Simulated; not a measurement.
# A computed series for SnS: thickness series

Take SnS in the rock salt structure (space group Fm-3m, No. 225; a = 5.744 Å) as the base. Axes: x, y, z lie along the cube axes.

Free-standing slabs (2 atom(s) a layer) normal to the z axis with 15 Å of vacuum; in-plane cell held at bulk.

Calculations: PBEsol (PAW; 420 eV plane waves; no spin-orbit coupling).

Notes on the quantities. band gap: uncertain: the edges found look like a band crossing or inverted bands; the base alone; excess energy per area of both faces: slab less bulk energy over the cell's area: twice a surface energy; uncertain by up to 0.1 J/m²; layer's space group: with vacuum.

| change | band gap | thickness between the outermost nuclei | excess energy per area of both faces | layer's space group |
|---|---|---|---|---|
| base | 0.30 eV | – | – | – |
| 1 layer | zero | – | – | P4/mmm (No. 123) |
| 2 layers | 1.22 eV | 2.82 Å | 0.20 J/m² | P4/nmm (No. 129) |
| 3 layers | 0.22 eV | 5.55 Å | 0.59 J/m² | P4/mmm (No. 123) |
| 4 layers | 0.92 eV | 8.81 Å | ___ | P4/nmm (No. 129) |
| 5 layers | zero | 11.33 Å | 0.5 J/m² | P4/mmm (No. 123) |
| 6 layers | 0.66 eV | 14.66 Å | ___ | P4/nmm (No. 129) |
| 7 layers | zero | 17.16 Å | 0.4 J/m² | P4/mmm (No. 123) |

Question: Complete the table.

Answer: 
- 4 layers, excess energy per area of both faces: 0.25 J/m²
- 6 layers, excess energy per area of both faces: 0.28 J/m²

Slab and bulk use different k-meshes, which limits the precision of the excess energy. The slabs' atoms were relaxed from bulk-like positions and kept their starting symmetry. Layers can pair up in the even slabs, but the mirror plane through the middle layer of the odd slabs prevents full pairing, so the odd–even alternation reflects this constraint and odd slabs may have lower states of lower symmetry. Whether these cells are dynamically stable was not tested. All final runs are without spin polarisation. Gaps under 0.05 eV, about the width of the smearing, are given as zero. A zero or small gap of SnS can be the functional's error rather than a property of the material.
